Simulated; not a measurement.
# How far PBE and PBEsol part for ZnCu2SnSe4, tensor shear ε_xy = +2.94 %

Take ZnCu2SnSe4 (space group I-4, No. 82; a = 5.7636 Å, c = 11.5260 Å) as the base. Axes: x, y, z lie along a, b, c of the conventional cell.

(Cell as relaxed with PBE.)

Levels (PAW): PBE (420 eV, spin-orbit coupling left out); PBEsol (420 eV, scalar-relativistic without spin-orbit coupling).

Each level relaxes its own structure.

```csv
base,PBE,PBEsol
volume per atom,23.93 Å³,22.65 Å³
lattice parameter a,10.892 bohr,10.692 bohr
band gap,zero,zero
```

One thing is altered: a pure shear with ε_xy = ε_yx = 0.0294, atoms relaxed at fixed cell.

```csv
quantity,PBE,PBEsol
shortest interatomic distance,4.580 bohr,4.494 bohr
"pressure (mean of the normal stresses, compression positive)",0.0 GPa,0.0 GPa
energy relative to the base (free energy F),+8.7 meV/atom,+8.8 meV/atom
```

PBE's shortest interatomic distance lies 0.086 bohr above PBEsol's (1.9 %); the two agree on the pressure. Neither level is exact; PBEsol is the comparison here, not a measurement.

The mesh was chosen for an insulator and is coarse for the gapless case. The cells carry an imposed strain or load. Whether these cells are dynamically stable was not tested. The final runs are not spin-polarised. Gaps under 0.05 eV, about the width of the smearing, are given as zero. The zero or small gap of ZnCu2SnSe4 can change with the level of theory.
